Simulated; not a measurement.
monolayer InSe under biaxial strain, in the program (plane waves at 420 eV, PAW): atoms relaxed with PBE at each strain, HSE06 single points on those structures. Levels are read on the runs' k-meshes and count down from the vacuum level; no spin-orbit coupling.

```xyz
4
Lattice="4.0855 0.0000 0.0000 -2.0428 3.5381 0.0000 0.0000 0.0000 24.5000" Properties=species:S:1:pos:R:3 pbc="T T T"
In     0.0000     2.3588    13.6627
In     0.0000     2.3588    10.8373
Se     2.0428     1.1794    14.9367
Se     2.0428     1.1794     9.5633
```

| strain (%) | energy cost, PBE (eV a cell) | thickness (Å) | valence edge, PBE (eV) | conduction edge, PBE (eV) | valence edge, HSE06 (eV) | conduction edge, HSE06 (eV) |
|---|---|---|---|---|---|---|
| -4 | 0.098 | 5.54 | 6.12 | 4.10 | 6.73 | 3.84 |
| -2 | 0.023 | 5.46 | 6.04 | 4.31 | 6.60 | 4.07 |
| +0 | 0.000 | 5.37 | 5.94 | 4.54 | 6.48 | 4.33 |
| +2 | 0.023 | 5.29 | 5.85 | ___ | 6.38 | ___ |
| +4 | 0.084 | 5.20 | ___ | 5.00 | ___ | 4.85 |
| +6 | 0.180 | 5.12 | 5.74 | 5.22 | 6.23 | ___ |

Question: Some entries are withheld; supply them.

Answer: 
- +2, conduction edge, PBE (eV): 4.77
- +2, conduction edge, HSE06 (eV): 4.59
- +4, valence edge, PBE (eV): 5.78
- +4, valence edge, HSE06 (eV): 6.29
- +6, conduction edge, HSE06 (eV): 5.10

The program is a code for electronic structure.
